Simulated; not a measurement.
Band offset of GaP/ZnS (001) on ZnS by the potential line-up, from a (001) superlattice of 6 double layers of GaP and 6 of ZnS (both in the zinc blende type), in-plane lattice that of ZnS; at each interface one plane holds the two anions half and half, in a 1x2 pattern; the cell holds S12P12Ga12Zn12. Offsets are the edge of ZnS less that of GaP.

Methods: PBE (plane waves to 420 eV, PAW); r2SCAN (plane waves to 500 eV, PAW); HSE06 (plane waves to 420 eV, PAW). Geometries and values that name no level are of the first. Spin–orbit coupling is left out; PBE gaps are too small against experiment. Its k-point mesh 6×3×1, Fermi–Dirac width 0.01 eV. HSE06 ran on meshes of its own (5×5×4); its edges and gaps are taken over the mesh and over extra points off it, mostly where PBE has its edges.

```tsv
quantity (eV)	GaP	ZnS
valence edge over the bulk's mean potential (HSE06)	3.085	1.463
conduction edge over the same (HSE06)	5.276	4.689
```

In the superlattice the mean electrostatic potential energy in ZnS lies +0.834 eV against that in GaP (PBE).

Question: Work out the offsets and the type of alignment.

Answer: Valence: 1.463 − (3.085) + (+0.834) = -0.788 eV. Conduction: 4.689 − (5.276) + (+0.834) = +0.247 eV. The junction is type I (straddling).
